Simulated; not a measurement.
**CoSi (P2_13): the defect Co_Si**

Calculation: PBE, PAW (plane waves to 420 eV). Details: 64-site cell; 4×4×4 shifted k-points; start: the Si site; no Hubbard U; not converged in cell size; the relaxation kept the symmetry of the starting site; flagged in the runs: a host that isn't quite at rest in this cell.

Neighbours after relaxation, in Å: of the Co atom: Co 2.44, Co 2.45, Co 2.45, Co 2.45, Co 2.50, Co 2.50, Co 2.50, Si 2.60 (the shell may go on).

Formation energies E_f are those of the neutral cell. Chemical conditions: Co-rich (Δμ(Co) = -0.12 eV, Δμ(Si) = -1.09 eV, bounded by Co2Si (Pnma); only phases computed here count, gases as isolated molecules at 0 K); Si-rich (Δμ(Co) = -1.02 eV, Δμ(Si) = -0.19 eV, bounded by fluorite-type CoSi2; only phases computed here count, gases as isolated molecules at 0 K). Reference phases: Co: hcp Co, ferromagnetic, Si: silicon.

```tsv
charge	moment (μB)	point group	largest move off a lattice site (Å)	E_f, Co-rich (eV)	E_f, Si-rich (eV)
0	not spin-polarised	C3	0.15	1.27	3.06
```

Point groups are those of the whole cell at tolerances of 0.03 and 0.1 Å ("near" where only the looser one holds); none is given for unsettled states.

Flagged in the runs: a host that isn't quite at rest in this cell.

All states together cost very roughly 29 core-minutes.
